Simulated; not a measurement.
Start of a relaxation of GaAs0.5P0.5 (zinc blende type, (001) cell of 16 atoms) strained to GaAs (held in plane at the lattice of GaAs; the alloy is one fixed pattern in a 16-atom cell, repeated, and so ordered):

```xyz
16
Lattice="8.1283 0.0000 0.0000 0.0000 8.1283 0.0000 0.0000 0.0000 5.5381" Properties=species:S:1:pos:R:3 pbc="T T T"
Ga     0.0000     0.0000     0.0000
Ga     0.0000     4.0642     0.0000
Ga     4.0642     0.0000     0.0000
Ga     4.0642     4.0642     0.0000
As     2.0321     0.0000     1.3845
As     2.0321     4.0642     1.3845
P      6.0963     0.0000     1.3845
As     6.0963     4.0642     1.3845
Ga     2.0321     2.0321     2.7690
Ga     2.0321     6.0963     2.7690
Ga     6.0963     2.0321     2.7690
Ga     6.0963     6.0963     2.7690
As     0.0000     2.0321     4.1535
P      0.0000     6.0963     4.1535
P      4.0642     2.0321     4.1535
P      4.0642     6.0963     4.1535
```

Level of theory: PBE (plane waves to 420 eV, PAW). Spin–orbit coupling is left out. Its k-point mesh 4×4×6, Fermi–Dirac width 0.01 eV.

Held fixed: cell quantities a, b, angles; free forces relaxed under 0.015 eV/Å.

What does it relax into, and how much energy is released?

The energy falls by 0.161 eV, and the end has space group C2, which the start had and the run cannot lower.

```xyz
16
Lattice="8.1283 0.0000 0.0000 0.0000 8.1283 0.0000 0.0000 0.0000 5.5168" Properties=species:S:1:pos:R:3 pbc="T T T"
Ga    -0.0498    -0.0460     0.0212
Ga    -0.0110     4.1143    -0.0260
Ga     4.1099    -0.0123    -0.0242
Ga     4.0771     4.0745    -0.0710
As     2.0451    -0.0143     1.3763
As     2.0477     4.0798     1.3792
P      6.0795    -0.0167     1.3792
As     6.0820     4.0771     1.3821
Ga     2.0822     2.0211     2.7844
Ga     2.0424     6.1092     2.8295
Ga     6.0502     1.9823     2.7372
Ga     6.0839     6.1420     2.7826
As    -0.0137     2.0184     4.1376
P     -0.0160     6.1136     4.1373
P      4.0815     2.0161     4.1379
P      4.0788     6.1109     4.1376
```
